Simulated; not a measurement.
A geometry from early in the relaxation of the (322) surface of bcc W in its 1x1 cell, outermost plane spacing 0.39 Å in the ideal cut.

```
CELL_PARAMETERS angstrom
      4.50327     0.00000     0.00000
     -2.25163     9.28372     0.00000
      0.00000     0.00000    26.50000
ATOMIC_POSITIONS crystal
  W  0.85294 0.70588 0.30328
  W  0.70588 0.41176 0.31785
  W  0.55882 0.11765 0.33242
  W  0.41176 0.82353 0.34700
  W  0.26471 0.52941 0.36157
  W  0.11765 0.23529 0.37614
  W  0.97059 0.94118 0.39071
  W  0.82353 0.64706 0.40528
  W  0.67647 0.35294 0.41986
  W  0.52941 0.05882 0.43443
  W  0.38235 0.76471 0.44900
  W  0.23529 0.47059 0.46357
  W  0.08824 0.17647 0.47814
  W  0.94118 0.88235 0.49271
  W  0.79412 0.58824 0.50729
  W  0.64706 0.29412 0.52186
  W  0.50000 0.00000 0.53643
  W  0.35294 0.70588 0.55100
  W  0.20588 0.41176 0.56557
  W  0.05882 0.11765 0.58014
  W  0.91176 0.82353 0.59472
  W  0.76471 0.52941 0.60929
  W  0.61765 0.23529 0.62386
  W  0.47059 0.94118 0.63843
  W  0.32353 0.64706 0.65300
  W  0.17647 0.35294 0.66758
  W  0.02941 0.05882 0.68215
  W  0.88235 0.76471 0.69672
```

Model: 28-atom slab, 10.4 Å thick at the start (thin: gaps and levels are the slab's own), 9x4x1 mesh, Fermi-Dirac 0.1 eV, dipole correction, one frame; held to the part of the start's symmetry that mesh and held atoms allow; no spin, no spin-orbit, no U.

Problem. Which of the free atoms feel forces over three tenths of the largest in PBE, and what are they?

Solution. 

| atom | Fx (eV/Å) | Fy | Fz |
|---|---|---|---|
| W1 | 0.00 | -0.52 | 2.73 |
| W28 | 0.00 | 0.52 | -2.73 |
| W2 | 0.00 | 0.24 | 2.16 |
| W27 | 0.00 | -0.24 | -2.16 |
| W3 | 0.00 | 0.10 | 1.70 |
| W26 | 0.00 | -0.09 | -1.70 |
| W6 | 0.00 | -0.33 | -1.12 |
| W23 | 0.00 | 0.33 | 1.12 |
| W7 | 0.00 | 0.22 | -1.12 |
| W22 | 0.00 | -0.22 | 1.12 |
| W5 | 0.00 | -0.15 | -1.06 |
| W24 | 0.00 | 0.15 | 1.06 |
| W8 | 0.00 | 0.35 | -0.98 |
| W21 | 0.00 | -0.35 | 0.98 |
| W9 | 0.00 | 0.45 | -0.89 |
| W20 | 0.00 | -0.45 | 0.89 |
| W10 | 0.00 | 0.17 | -0.82 |
| W19 | 0.00 | -0.17 | 0.82 |
